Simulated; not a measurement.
Strongest site found for N on several surfaces, against ½ N2(g).

The numbers are results of PBE (plane waves to 420 eV, PAW), not measurements.

Counted are starts at which the adsorbate stayed whole and on top. Thin slabs; no dispersion, zero-point or thermal terms; negative values mean binding.

```csv
"surface, area an adsorbate",bonded to,E_ads (eV),shortest bond to the host (Å)
"hcp Ti (0001), 30 Å²",3 Ti,-2.83,1.90
"rock-salt TiN (100) (N + Ti on top), 36 Å²",2 Ti,1.66,1.87
"fcc Pd (111), 27 Å²",3 Pd,0.40,1.90
"fcc Pt (111), 27 Å²",3 Pt,0.41,(withheld)
"rock-salt TiN (111) (Ti on top), 16 Å²",3 Ti,(withheld),(withheld)
"fcc Pt (111), 7 Å²",3 Pt,(withheld),1.99
"rock-salt TiN (100) (N + Ti on top), 9 Å²",2 Ti,2.79,1.91
"fcc Pt (111), 14 Å²",3 Pt,0.90,1.93
"rock-salt TiN (111) (Ti on top), 8 Å²",3 Ti,(withheld),1.90
```

Question: What belongs in the gaps?

Answer: 
- fcc Pt (111), 27 Å², shortest bond to the host (Å): 1.95
- rock-salt TiN (111) (Ti on top), 16 Å², E_ads (eV): -2.26
- rock-salt TiN (111) (Ti on top), 16 Å², shortest bond to the host (Å): 1.92
- fcc Pt (111), 7 Å², E_ads (eV): 1.57
- rock-salt TiN (111) (Ti on top), 8 Å², E_ads (eV): -1.76
